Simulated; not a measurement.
# Habitual settings against a tight run: ZnAu (P1, 2 atoms in the cell)

Self-consistent single point.

```xyz
2
Lattice="3.1500 0.0000 0.0000 0.0000 3.1500 0.0000 0.0000 0.0000 3.1500" Properties=species:S:1:pos:R:3 pbc="T T T"
Zn     1.5712     1.5800     1.5627
Au     0.0038    -0.0050     0.0123
```

Method of the run: PBEsol, PAW files made with PBE (plane waves).

Base settings: basis.ecutwfc = 30.9 Ry; kpoints.mp_grid.grid = 12 12 12; hamiltonian.xc = pbesol; hamiltonian.pseudopotentials = {kind: paw} (the program's default PAW files); scf.occupations.method = cold; scf.occupations.width = 0.0147 Ry.

Tight run (finer mesh or higher cutoff; not a proven limit): basis.ecutwfc: 30.9 Ry → 43.4 Ry; kpoints.mp_grid.grid: 12 12 12 → 17 17 17; scf.convergence.dr2_threshold: default (1e-07 eV) → 1e-09 eV. It gave Fermi level (on the code's own zero) 16.76 eV; pressure -2.80 GPa; largest force (vector length) 0.090 eV/Å.

Quick runs, as changes from the base:
- A: the base itself
- B: basis.ecutwfc: 30.9 Ry → 15.4 Ry; kpoints.mp_grid.grid: 12 12 12 → 2 2 2; scf.occupations.method: cold → methfessel_paxton
- C: basis.ecutwfc: 30.9 Ry → 15.4 Ry; kpoints.mp_grid.grid: 12 12 12 → 8 8 8
- D: basis.ecutwfc: 30.9 Ry → 24.6 Ry; kpoints.mp_grid.grid: 12 12 12 → 6 6 6; hamiltonian.xc: pbesol → lda; kpoints.mp_grid.shift: default → 0.5 0.5 0.5 [LDA (PW92)]
- E: basis.ecutwfc: 30.9 Ry → 18.4 Ry; kpoints.mp_grid.grid: 12 12 12 → 6 6 6
- F: basis.ecutwfc: 30.9 Ry → 21.7 Ry; kpoints.mp_grid.grid: 12 12 12 → 4 4 4

Energies are extrapolated to zero smearing width, which holds to low order in the width alone.

Dashes: energy of D, another energy zero.

† marks runs with another functional, U, potentials or spin treatment: their distance from the tight run is not a convergence error alone.

The count of work is k-points × plane waves × bands × iterations; it is no time. 

Pressures in the table are the program's without its Pulay estimate, at a fixed set of plane waves; the tight run's value above holds the estimate.

The starting cell comes from a database of computed structures (which also holds hypothetical and non-ambient phases and stackings), without a prior relaxation at this level. Its atoms were displaced at random from the sites of space group no. 221.

```csv
run,energy less tight (meV/atom),pressure less tight (GPa),largest miss in a force vector (eV/Å),count of work / tight
A,0.5,-0.02,0.000,0.17
B,5591.9,-283.90,0.139,0.00058
C,5452.3,-291.50,0.031,0.017
D†,–,-6.08,0.012,0.016
E,1055.1,-74.36,0.020,0.010
F,133.4,-12.58,0.006,0.0047
```

Among the runs at the tight run's level, the energy misses run from 0.5 to 5591.9 meV/atom.

Keys are those of the program.
